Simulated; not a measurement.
Take PbSe in the rock salt structure (space group Fm-3m, No. 225) as the base.

```yaml
crystal:
  lattice:
    - [0.00000, 3.05080, 3.05080]
    - [3.05080, 0.00000, 3.05080]
    - [3.05080, 3.05080, 0.00000]
  atoms:
    - { symbol: Se, position: [0.00000, 0.00000, 0.00000] }
    - { symbol: Pb, position: [0.50000, 0.50000, 0.50000] }
```

Levels (PAW): PBEsol (420 eV, scalar-relativistic without spin-orbit coupling); r2SCAN (500 eV, scalar-relativistic without spin-orbit coupling); HSE06 (420 eV, no spin-orbit coupling).

One geometry, relaxed with PBEsol, under each level:

```json
[
 {"level": "PBEsol", "band gap": "0.17 eV", "lowest conduction level above the VBM at special points": "L 0.17 eV; W 1.82 eV; U 3.33 eV; K 3.33 eV", "electron mass": "0.066 mₑ along k, 0.12 mₑ across (at L)", "hole mass": "0.072 mₑ along k, 0.094 mₑ across (at L)", "pressure": "0.00 GPa"},
 {"level": "r2SCAN", "band gap": "0.54 eV", "lowest conduction level above the VBM at special points": "L 0.54 eV; W 2.14 eV; U 3.68 eV; K 3.68 eV", "electron mass": "0.16 mₑ along k, 0.13 mₑ across (at L)", "hole mass": "0.19 mₑ along k, 0.098 mₑ across (at L)", "pressure": "2.07 GPa"},
 {"level": "HSE06", "band gap": "0.65 eV", "lowest conduction level above the VBM at special points": "L 0.65 eV; W 2.36 eV; U 3.95 eV; Γ 5.47 eV", "electron mass": "–", "hole mass": "–", "pressure": "–"}
]
```

Single points use the geometry relaxed with PBEsol. Their cutoffs differ, which shifts pressures a little. HSE06 gaps are upper bounds (no full band path). With Pb present, leaving out spin-orbit coupling can change the band edges. Masses are band curvatures over ±0.01 Å⁻¹ around the edge. Along k means along the line from Γ to the band edge. No phonon test of stability was made. The zero or small gap of PbSe can change with the level of theory.
